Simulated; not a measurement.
A periodic model of molten Ta16O37N2: The frame is taken from the liquid, at a set temperature of 2600 K (mean kinetic temperature of the stretch 2699 K), run with the CHGNet potential and a short-range wall. O and N atoms were pushed apart under 1.9 Å during the dynamics, to hinder bonds among them. The volume is set by the preparation, not predicted. It is a model cell: composition and starting density were chosen by hand, and all elements were melted together. The stretch lasted under a few ps.

```
CELL_PARAMETERS angstrom
      9.19223     0.00000     0.00000
      0.00000     9.19223     0.00000
      0.00000     0.00000     9.19223
ATOMIC_POSITIONS crystal
  Ta 0.04942 0.54442 0.29683
  Ta 0.13357 0.72794 0.70761
  Ta 0.44629 0.56891 0.00883
  Ta 0.81500 0.71999 0.01910
  Ta 0.43038 0.41722 0.40720
  Ta 0.77365 0.48113 0.48877
  Ta 0.75517 0.05837 0.85636
  Ta 0.02915 0.33833 0.75318
  Ta 0.02361 0.15424 0.38226
  Ta 0.14029 0.87535 0.08831
  Ta 0.38899 0.20867 0.72604
  Ta 0.39421 0.04831 0.38856
  Ta 0.50628 0.79707 0.67727
  Ta 0.51465 0.01076 0.07643
  Ta 0.24841 0.31187 0.02896
  Ta 0.82445 0.81312 0.50196
  O  0.08874 0.19031 0.54736
  O  0.01812 0.35526 0.96276
  O  0.80419 0.59265 0.85651
  O  0.36814 0.20623 0.50970
  O  0.65049 0.89362 0.97315
  O  0.99253 0.83600 0.63403
  O  0.72520 0.92022 0.65071
  O  0.54197 0.56969 0.35073
  O  0.86072 0.31458 0.38439
  O  0.03803 0.03358 0.09930
  O  0.44829 0.63689 0.83743
  O  0.84295 0.44434 0.67678
  O  0.54127 0.09917 0.25207
  O  0.39096 0.97558 0.72488
  O  0.90739 0.61550 0.16933
  O  0.89896 0.17470 0.75098
  O  0.06528 0.30495 0.23214
  O  0.31583 0.72191 0.59683
  O  0.35572 0.87641 0.09727
  O  0.24922 0.51068 0.10805
  O  0.65161 0.68324 0.57656
  O  0.39955 0.38080 0.65362
  O  0.64722 0.62849 0.08083
  O  0.69087 0.17053 0.01365
  O  0.20034 0.50169 0.41270
  O  0.17897 0.74831 0.93294
  O  0.09703 0.52423 0.66699
  O  0.14248 0.74731 0.27140
  O  0.91092 0.95457 0.40423
  O  0.59165 0.12780 0.76205
  O  0.32677 0.29204 0.27389
  O  0.59822 0.31281 0.50154
  O  0.20215 0.03670 0.33049
  O  0.19775 0.20417 0.82744
  O  0.51127 0.91474 0.45668
  O  0.37413 0.14965 0.99084
  O  0.90121 0.90488 0.94005
  N  0.91001 0.64248 0.44592
  N  0.47926 0.39691 0.97857
```

Computed with PBE, scalar-relativistic without spin-orbit coupling (plane waves to 420 eV, PAW). Sampling: the zone centre alone; Fermi-Dirac width 0.1 eV; no spin polarisation.

### Question
What static pressure (without the ions' kinetic part) does the frame have on this sampling and cutoff?

### Answer
3.05 GPa

### Question
Give the forces on the atoms.

### Answer

```
atom     Fx      Fy     Fz
----  -----  ------  -----
Ta1    2.23   -0.05  -0.29
Ta2    3.79   -4.23   2.02
Ta3   -0.28    7.24  10.43
Ta4   -1.93   -2.88  -5.14
Ta5   -0.87   -1.66   2.38
Ta6   -2.72   -4.86   2.18
Ta7    2.25    1.50  -0.27
Ta8   -3.08   -1.33   2.32
Ta9   -2.89   -0.83  -7.90
Ta10   1.18   -2.96   4.13
Ta11   2.93   -4.08   2.17
Ta12  -1.14    3.66  -1.07
Ta13  -1.81    0.66  -0.98
Ta14  -0.36    2.83  -2.95
Ta15  -1.55    1.33   4.45
Ta16  -2.03    2.30   2.96
O17    1.69    2.41   5.88
O18    2.43    0.59  -2.78
O19    1.46    3.99   3.33
O20   -0.79   -3.38   1.10
O21   -1.48   -1.07  -0.13
O22   -0.27    0.85   0.18
O23   -1.44    0.24   2.61
O24    0.21   -0.78  -0.45
O25   -0.07    2.00   1.54
O26    0.32    2.78   0.82
O27    0.84    5.15  -8.78
O28    0.00   -1.25  -2.99
O29    0.78   -0.45   0.06
O30    0.20   -2.25  -0.53
O31   -0.19    0.52  -2.08
O32    0.10    0.10   0.69
O33    1.14    0.57  -0.21
O34   -0.54    0.97   1.20
O35    1.07    1.20   0.79
O36   -0.06   -0.20  -1.31
O37   -0.36   -1.53  -0.23
O38   -0.36    5.55   0.24
O39   -3.09    0.35   0.66
O40   -0.20   -2.06   0.01
O41    2.89   -0.57   1.29
O42   -1.46   -0.64  -4.82
O43    0.97    2.15   1.79
O44   -1.23    0.07  -2.42
O45    0.78    3.79  -2.81
O46   -1.95    2.03  -0.61
O47    2.06    0.21  -2.19
O48    0.59    3.52  -2.13
O49   -1.49   -1.15   0.00
O50   -0.18    1.97  -1.15
O51    1.29   -3.98   2.68
O52    1.65   -2.44   0.89
O53    0.46   -1.61  -0.39
N54    1.30   -4.11  -1.52
N55   -0.78  -10.18  -2.68
```
(forces in eV/Å)
